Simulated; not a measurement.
(MgTe)12/(CdTe)6 wurtzite (0001) superlattice on MgTe (MgTe and CdTe held in this type, which need not be the stable form), space group P3m1.

```yaml
crystal:
  lattice:
    - [4.60912, 0.00000, 0.00000]
    - [-2.30456, 3.99161, 0.00000]
    - [0.00000, 0.00000, 68.21470]
  atoms:
    - { symbol: Mg, position: [0.33333, 0.66667, 0.99979] }
    - { symbol: Te, position: [0.33333, 0.66667, 0.04122] }
    - { symbol: Mg, position: [0.66667, 0.33333, 0.05480] }
    - { symbol: Te, position: [0.66667, 0.33333, 0.09621] }
    - { symbol: Mg, position: [0.33333, 0.66667, 0.10979] }
    - { symbol: Te, position: [0.33333, 0.66667, 0.15120] }
    - { symbol: Mg, position: [0.66667, 0.33333, 0.16478] }
    - { symbol: Te, position: [0.66667, 0.33333, 0.20619] }
    - { symbol: Mg, position: [0.33333, 0.66667, 0.21976] }
    - { symbol: Te, position: [0.33333, 0.66667, 0.26116] }
    - { symbol: Mg, position: [0.66667, 0.33333, 0.27473] }
    - { symbol: Te, position: [0.66667, 0.33333, 0.31613] }
    - { symbol: Mg, position: [0.33333, 0.66667, 0.32970] }
    - { symbol: Te, position: [0.33333, 0.66667, 0.37110] }
    - { symbol: Mg, position: [0.66667, 0.33333, 0.38466] }
    - { symbol: Te, position: [0.66667, 0.33333, 0.42605] }
    - { symbol: Mg, position: [0.33333, 0.66667, 0.43961] }
    - { symbol: Te, position: [0.33333, 0.66667, 0.48100] }
    - { symbol: Mg, position: [0.66667, 0.33333, 0.49455] }
    - { symbol: Te, position: [0.66667, 0.33333, 0.53595] }
    - { symbol: Mg, position: [0.33333, 0.66667, 0.54950] }
    - { symbol: Te, position: [0.33333, 0.66667, 0.59090] }
    - { symbol: Mg, position: [0.66667, 0.33333, 0.60439] }
    - { symbol: Te, position: [0.66667, 0.33333, 0.64583] }
    - { symbol: Cd, position: [0.33333, 0.66667, 0.66068] }
    - { symbol: Te, position: [0.33333, 0.66667, 0.70266] }
    - { symbol: Cd, position: [0.66667, 0.33333, 0.71736] }
    - { symbol: Te, position: [0.66667, 0.33333, 0.75938] }
    - { symbol: Cd, position: [0.33333, 0.66667, 0.77410] }
    - { symbol: Te, position: [0.33333, 0.66667, 0.81612] }
    - { symbol: Cd, position: [0.66667, 0.33333, 0.83084] }
    - { symbol: Te, position: [0.66667, 0.33333, 0.87287] }
    - { symbol: Cd, position: [0.33333, 0.66667, 0.88759] }
    - { symbol: Te, position: [0.33333, 0.66667, 0.92961] }
    - { symbol: Cd, position: [0.66667, 0.33333, 0.94439] }
    - { symbol: Te, position: [0.66667, 0.33333, 0.98640] }
```

All values below come from PBE (plane waves to 420 eV, PAW). No spin–orbit coupling; with elements this heavy it can move edges by tenths of an eV. Its k-point mesh 6×6×1, Fermi–Dirac width 0.01 eV.

Q: List the levels next to the gap at Γ of this cell's own (folded) zone, from the top of the valence band (the table ends after a fixed count of bands, which can cut a degenerate set).

A: 
| band | E − E_v (eV) |
|---|---|
| v4 | -0.107 |
| v3 | -0.107 |
| v2 | 0.000 |
| v1 | 0.000 |
| c1 | 0.940 |
| c2 | 1.457 |
| c3 | 1.777 |
| c4 | 1.809 |
